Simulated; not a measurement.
**ZrSe2, pressure series**

Take ZrSe2 in the CdI2 type structure (space group P-3m1, No. 164; a = 3.662 Å, c = 5.842 Å; layered, stacked along the Cartesian z axis) as the base.

Cell and atoms are relaxed at each pressure.

Level of theory: PBEsol-D3(BJ)/PAW, no SOC.

Notes on the quantities. enthalpy: H = E + PV relative to the base's energy.

| variant | c/a ratio | enthalpy | lattice parameter a |
|---|---|---|---|
| base | 1.595 | – | 3.662 Å |
| pressure −2 GPa | 1.620 | -0.29 eV/atom | 3.711 Å |
| pressure −1 GPa | 1.604 | -0.14 eV/atom | 3.685 Å |
| pressure 0.3 GPa | 1.594 | +0.04 eV/atom | 3.655 Å |
| pressure 0.7 GPa | 1.592 | +0.10 eV/atom | 3.647 Å |
| pressure 1.5 GPa | 1.590 | +0.21 eV/atom | 3.630 Å |
| pressure 3 GPa | 1.589 | +0.41 eV/atom | 3.600 Å |
| pressure 5 GPa | 1.591 | +0.67 eV/atom | 3.564 Å |
| pressure 7.5 GPa | 1.597 | +0.99 eV/atom | 3.522 Å |
| pressure 10 GPa | 1.604 | +1.30 eV/atom | 3.484 Å |

Load acts through the strain it causes; cell and atoms are relaxed under it. No phonon test of stability was made. Competing high-pressure phases were not computed. The final runs are not spin-polarised.
